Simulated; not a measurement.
## N on the 1x1 (10-10) surface of wurtzite AlN (cut with top plane Al + N), one in a 1x1 cell, started at the site 'bridge Al-Al-Al-N (span 3.1 Å)'

Host crystal: wurtzite AlN, with a band gap (PBE, scalar-relativistic without spin-orbit coupling).

The numbers are results of PBE (plane waves to 420 eV, PAW), not measurements.

Slab: 17 atoms, 8.9 Å thick at the start under the adsorbate (thin: gaps and levels are the slab's own); k 6x4x1, smearing 0.01 eV, dipole-corrected; 8 atoms held, the rest relaxed; held to the start's symmetry, so lower structures may exist; spin-polarised, ending with about 3.0 μB a cell, a value that depends on the mesh; orders that need a larger cell were not tried, no spin-orbit, no U, no dispersion correction. The slab shows no gap over 0.04 eV on its mesh. At the end it is bonded to 2 Al. In PBE this state lies 1.57 eV over the lowest of the starts that converged ('hollow Al', where the adsorbate paired with a surface N atom).

```json
{
  "adsorption energy against ½ N2(g)": "4.17 eV",
  "change_of_the_step_from_the_bottom_to_the_top_vacuum_level_against_the_clean_slab": "1.32 eV",
  "energy_released_by_relaxation": "2.31 eV",
  "height of the binding atom over the mean of the host atoms within 0.3 Å of the top one": "1.218 Å",
  "nearest_host_atoms_of_the_binding_atom": "Al at 1.99 Å, N at 2.37 Å, N at 3.02 Å",
  "largest_move_of_a_host_atom": "0.50 Å",
  "note": "in the relaxation the adsorbate left its starting site by 1.1 Å",
  "cost": "around 9 core-minutes (rough)"
}
```

A negative adsorption energy means that the adsorbate is more stable on the surface than in its reference.
